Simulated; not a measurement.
**La5Si3, pressure series**

The reference is La5Si3 (space group P6_3/mcm, No. 193; a cell from a computed database, its experimental status unchecked).

```yaml
crystal:
  lattice:
    - [8.87681, 0.00000, 0.00000]
    - [-4.43840, 7.68754, 0.00000]
    - [0.00000, 0.00000, 6.68207]
  atoms:
    - { symbol: La, position: [0.33333, 0.66667, 0.00000] }
    - { symbol: La, position: [0.66667, 0.33333, 0.00000] }
    - { symbol: La, position: [0.66667, 0.33333, 0.50000] }
    - { symbol: La, position: [0.33333, 0.66667, 0.50000] }
    - { symbol: La, position: [0.74425, 0.00000, 0.75000] }
    - { symbol: La, position: [0.25575, 0.00000, 0.25000] }
    - { symbol: La, position: [0.74425, 0.74425, 0.25000] }
    - { symbol: La, position: [0.25575, 0.25575, 0.75000] }
    - { symbol: La, position: [0.00000, 0.74425, 0.75000] }
    - { symbol: La, position: [0.00000, 0.25575, 0.25000] }
    - { symbol: Si, position: [0.38960, 0.00000, 0.75000] }
    - { symbol: Si, position: [0.61040, 0.00000, 0.25000] }
    - { symbol: Si, position: [0.38960, 0.38960, 0.25000] }
    - { symbol: Si, position: [0.61040, 0.61040, 0.75000] }
    - { symbol: Si, position: [0.00000, 0.38960, 0.75000] }
    - { symbol: Si, position: [0.00000, 0.61040, 0.25000] }
```

Cell and atoms are relaxed at each pressure.

Calculations: PBEsol, PAW, 420 eV (scalar-relativistic without spin-orbit coupling).

Two rows of this table had their results exchanged by mistake.

```
pressure          volume per atom (Å³)  shortest distance (Å)  band gap
----------------  --------------------  ---------------------  --------
pressure −2 GPa                  29.69                  3.074      zero
pressure −1 GPa                  29.07                  3.058      zero
pressure 0.3 GPa                 28.34                  3.040      zero
pressure 0.7 GPa                 28.12                  3.034      zero
pressure 1.5 GPa                 27.67                  3.026      zero
pressure 3 GPa                   23.93                  2.940      zero
pressure 5 GPa                   25.84                  2.999      zero
pressure 7.5 GPa                 24.77                  2.989      zero
pressure 10 GPa                  26.80                  3.014      zero
```

Task: Which two?

Result: The rows for pressure 3 GPa and pressure 10 GPa: the volume has to fall steadily with pressure, so 26.80 Å³ belongs to pressure 3 GPa and 23.93 Å³ to pressure 10 GPa.

Load acts through the strain it causes; cell and atoms are relaxed under it. Stability against distortions was not tested. No other phases were tried under pressure. The final runs are not spin-polarised. The zero gap is that of a metal: bands overlap at the Fermi level, where the density of states is high.
